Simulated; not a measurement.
WS2 (P-6m2, No. 187, 3 atoms in the cell; start mp-1023937; a measured phase of this formula has another space group)

Level of theory: PBE0 (PAW).

Numerical settings: plane-wave cutoff 460 eV, 9×9×2 k mesh (along the axes of the cell as run), Fermi–Dirac smearing 0.01 eV, no spin polarisation, scalar-relativistic PAW data made under PBE.

Cell (relaxed with PBEsol):

```cif
data_S2W
_chemical_formula_sum 'W1 S2'
_space_group_name_H-M_alt 'P 1'
_space_group_IT_number 1
_cell_length_a 3.14587
_cell_length_b 3.14587
_cell_length_c 16.95347
_cell_angle_alpha 90.000
_cell_angle_beta 90.000
_cell_angle_gamma 120.000
loop_
_space_group_symop_operation_xyz
  'x, y, z'
loop_
_atom_site_label
_atom_site_type_symbol
_atom_site_fract_x
_atom_site_fract_y
_atom_site_fract_z
_atom_site_occupancy
W1 W 0.00000 0.00000 0.00000 1
S1 S 0.33333 0.66667 0.90758 1
S2 S 0.33333 0.66667 0.09242 1
```

```
Quantity                               Value
---------------  ---------------------------
band gap         3.09 eV (on the SCF k mesh)
direct gap at Γ                      4.60 eV
```

Note: cell and atoms aren't relaxed at this level (largest force component 0.09 eV/Å); the cell holds one S–W–S layer per 16.95 Å along c, so the layers are nearly isolated and the gaps are in effect those of a single layer, not of bulk WS2.

Spin–orbit coupling is not included.

The computed numbers hold no vibrational or temperature effects.

A start named mp-… is a Materials Project structure, which need not be a measured phase.
